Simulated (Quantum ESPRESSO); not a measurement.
Output of a Quantum ESPRESSO run (abridged):

```
     G-vector sticks info
     --------------------
     sticks:   dense  smooth     PW     G-vecs:    dense   smooth      PW
     Sum        1481    1481    421               179645   179645   27181

     bravais-lattice index     =            6
     lattice parameter (alat)  =       7.4049  a.u.
     unit-cell volume          =    1695.8200 (a.u.)^3
     number of atoms/cell      =            4
     number of atomic types    =            2
     number of electrons       =        40.00
     number of Kohn-Sham states=           24
     kinetic-energy cutoff     =      85.0000  Ry
     charge density cutoff     =     340.0000  Ry
     scf convergence threshold =      1.0E-09
     mixing beta               =       0.3000
     number of iterations used =            8  plain     mixing
     Exchange-correlation= PBE
                           (   1   4   3   4   0   0   0)

     crystal axes: (cart. coord. in units of alat)
               a(1) = (   1.000000   0.000000   0.000000 )
               a(2) = (   0.000000   1.000000   0.000000 )
               a(3) = (   0.000000   0.000000   4.176569 )

     reciprocal axes: (cart. coord. in units 2 pi/alat)
               b(1) = (  1.000000  0.000000  0.000000 )
               b(2) = (  0.000000  1.000000  0.000000 )
               b(3) = (  0.000000  0.000000  0.239431 )

     ./Pb.upf
     Pseudo is Norm-conserving + core correction, Zval = 14.0
     Using radial grid of 1692 points,  8 beta functions with:

     ./O.upf
     Pseudo is Norm-conserving + core correction, Zval =  6.0
     Using radial grid of  936 points,  5 beta functions with:

     atomic species   valence    mass     pseudopotential
     Pb               14.00   207.20000     Pb( 1.00)
     O                 6.00    15.99900     O ( 1.00)

     16 Sym. Ops., with inversion, found ( 8 have fractional translation)

   Cartesian axes

     site n.     atom                  positions (alat units)
         1        Pb     tau(   1) = (   0.5000000   0.0000000   2.3901750  )
         2        Pb     tau(   2) = (   0.0000000   0.5000000   1.7863935  )
         3        O      tau(   3) = (   0.0000000   0.0000000   2.0882843  )
         4        O      tau(   4) = (   0.5000000   0.5000000   2.0882843  )

     number of k points=    10  Gaussian smearing, width (Ry)=  0.0073
                       cart. coord. in units 2pi/alat
        k(    1) = (   0.0000000   0.0000000   0.0000000), wk =   0.0555556
        k(    2) = (   0.0000000   0.1666667   0.0000000), wk =   0.2222222
        k(    3) = (   0.0000000   0.3333333   0.0000000), wk =   0.2222222
   [... 7 lines left out ...]

     Dense  grid:   179645 G-vectors     FFT dimensions: (  48,  48, 192)

     Initial potential from superposition of free atoms

     starting charge      39.9957, renormalised to      40.0000

     negative rho (up, down):  8.008E-06 0.000E+00

     Self-consistent Calculation

     iteration #  1     ecut=    85.00 Ry     beta= 0.30
     Davidson diagonalization with overlap
     ethr =  1.00E-02,  avg # of iterations =  2.4

     negative rho (up, down):  1.427E-08 0.000E+00

     total energy              =    -345.34156608 Ry
     estimated scf accuracy    <       1.56602312 Ry

     iteration #  2     ecut=    85.00 Ry     beta= 0.30
     Davidson diagonalization with overlap
     ethr =  3.92E-03,  avg # of iterations =  2.1

     total energy              =    -345.66894572 Ry
     estimated scf accuracy    <       0.09972013 Ry

     iteration #  3     ecut=    85.00 Ry     beta= 0.30
     Davidson diagonalization with overlap
     ethr =  2.49E-04,  avg # of iterations =  3.6

     total energy              =    -345.67642574 Ry
     estimated scf accuracy    <       0.02071672 Ry

   [... 10 blocks of this kind left out ...]

     iteration # 14     ecut=    85.00 Ry     beta= 0.30
     Davidson diagonalization with overlap
     ethr =  4.75E-12,  avg # of iterations =  3.1

     total energy              =    -345.67860462 Ry
     estimated scf accuracy    <          1.7E-09 Ry

     iteration # 15     ecut=    85.00 Ry     beta= 0.30
     Davidson diagonalization with overlap
     ethr =  4.30E-12,  avg # of iterations =  2.0

     End of self-consistent calculation

          k = 0.0000 0.0000 0.0000 ( 22455 PWs)   bands (ev):

   -18.6199 -17.9800 -15.9730 -15.9730 -15.9383 -15.9046 -15.8039 -15.7762
   -15.7762 -15.7599 -15.7281 -14.2917  -7.9722  -5.4098  -4.3225  -4.3225
    -1.7924  -1.7234  -1.7234  -0.5531   2.1971   2.2107   4.1294   4.5440

          k = 0.0000 0.1667 0.0000 ( 22434 PWs)   bands (ev):

   -18.5594 -18.0097 -15.9684 -15.9585 -15.9162 -15.8809 -15.8405 -15.7822
   -15.7548 -15.7320 -15.6705 -14.3670  -7.9364  -5.6578  -4.3565  -4.1609
    -2.1889  -1.9147  -1.7153  -0.5723   2.6873   2.7568   4.2002   4.4933

   [... 8 blocks of this kind left out ...]

     the Fermi energy is     1.2316 ev

!    total energy              =    -345.67860462 Ry
     estimated scf accuracy    <          8.1E-11 Ry
     smearing contrib. (-TS)   =      -0.00000000 Ry
     internal energy E=F+TS    =    -345.67860462 Ry

     The total energy is F=E-TS. E is the sum of the following terms:
     one-electron contribution =   -1204.92539908 Ry
     hartree contribution      =     618.17978091 Ry
     xc contribution           =     -94.92810222 Ry
     ewald contribution        =     335.99511577 Ry

     convergence has been achieved in  15 iterations

     Forces acting on atoms (cartesian axes, Ry/au):

     atom    1 type  1   force =     0.00000000    0.00000000    0.04023968
     atom    2 type  1   force =     0.00000000    0.00000000   -0.04023968
     atom    3 type  2   force =     0.00000000    0.00000000    0.00000000
     atom    4 type  2   force =     0.00000000    0.00000000    0.00000000

     Total force =     0.056907     Total SCF correction =     0.000061

          total   stress  (Ry/bohr**3)                   (kbar)     P=       20.33
   0.00015438   0.00000000   0.00000000           22.71        0.00        0.00
   0.00000000   0.00015438   0.00000000            0.00       22.71        0.00
   0.00000000   0.00000000   0.00010583            0.00        0.00       15.57

   JOB DONE.
```

Problem. Reconstruct the input of this run.

Solution. Other spellings and defaults could give the same log, and not every line can be read from it. The input that was run (DFT, PBE, plane waves, PseudoDojo standard norm-conserving (PBE) pseudopotentials):

```fortran
&CONTROL
  calculation = 'scf'
  outdir = './work'
  pseudo_dir = './'
  tprnfor = .true.
  tstress = .true.
/
&SYSTEM
  ibrav = 6
  celldm(1) = 7.404914496
  celldm(3) = 4.17656855459
  nat = 4
  ntyp = 2
  ecutwfc = 85
  occupations = 'smearing'
  smearing = 'gaussian'
  degauss = 0.0073499
/
&ELECTRONS
  conv_thr = 1.0d-9
  mixing_beta = 0.3
/
ATOMIC_SPECIES
Pb   207.2000  Pb.upf
O     15.9990  O.upf
ATOMIC_POSITIONS {crystal}
Pb    0.500000000    0.000000000    0.572282000
Pb    0.000000000    0.500000000    0.427718000
O     0.000000000    0.000000000    0.500000000
O     0.500000000    0.500000000    0.500000000
K_POINTS {automatic}
6 6 1  0 0 0
```

The starting cell was generated: these elements placed on a structure prototype, without a prior relaxation; it need not be a known phase or ordering of this composition. Its lattice was rescaled in the plane by a random factor within 2.5 % of one. Forces in this geometry exceed 1 eV/Å.
